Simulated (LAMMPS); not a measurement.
Molecular dynamics of a melt made from Ni (fcc), 256 atoms, at 2250 K and 2 GPa, brought to that temperature within a few picoseconds.

Level of theory: MD with a machine-learned potential, pair style snap, file Ni_Zuo_JPCA2020.snap (LAMMPS).

| Item | Result |
|---|---|
| state found | liquid |
| density | 8.074 ± 0.008 g/cm³ |
| volume per atom | 12.07 ± 0.01 Å³/atom |
| enthalpy per atom | -4.823 ± 0.005 eV/atom |
| first peak of g(r) | 2.38 Å, height 2.6 |
| coordination number | 12.7 (counted to 3.34 Å) |
| most common Ni-Ni-Ni angle | at the 3° bin centred on 55.5°, after smoothing over three bins (mean of all 96°) |
| self-diffusion coefficient of Ni (not corrected for cell size) | (4.9 ± 0.2) × 10^-5 cm²/s |
| mean frequency of the vibrational (phonon) density of states | 5.5 THz |
| cost | roughly 50 core-minutes |

Potential: file Ni_Zuo_JPCA2020.snap of the LAMMPS distribution; its header cites Y. Zuo, C. Chen, X, Li, Z. Deng, Y. Chen, J. Behler, G. Csányi, A. V. Shapeev, A. P. Thompson, M. A. Wood, S. P. Ong, "Performance and Cost Assessment of Machine Learning Interatomic Potentials" J. Phys. Chem. A 124, 4, 731-745 (2020).

Caution: a run this short can hold a crystal over, or a liquid under, the potential's own melting point, which these runs don't give.

States go by the mean squared displacement: a species diffuses where it passes 1.5 Å², still rises and gives D over 1e-6 cm²/s; a crystal has left its structure where atoms lie 0.35 Å off their sites on average or a cubic box changes its shape by 3 %, or the axial ratios of another lie 8 % off the starting cell's, which the potential's own relaxation can also do.

Errors of D are the spread over four groups of atoms in one short run; a floor of about 5 %, a picked value, is safer.

Uncertainties are statistical and leave out the potential's own error.

```
t (ps)  MSD (Å²)
------  --------
0.1000     0.393
0.2000     0.728
0.3000      1.04
0.4000      1.34
0.5000      1.63
0.6000      1.93
0.7000      2.23
0.8000      2.52
0.9000      2.82
1.000       3.12
1.200       3.73
1.400       4.34
1.600       4.94
1.800       5.55
2.100       6.45
2.400       7.36
2.700       8.26
3.100       9.47
3.600       11.0
4.100       12.5
4.700       14.4
5.400       16.6
6.200       19.0
7.000       21.5
8.000       24.5
9.200       28.2
10.50       32.3
12.00       36.9
13.70       41.9
15.70       47.5
18.00       53.8
```
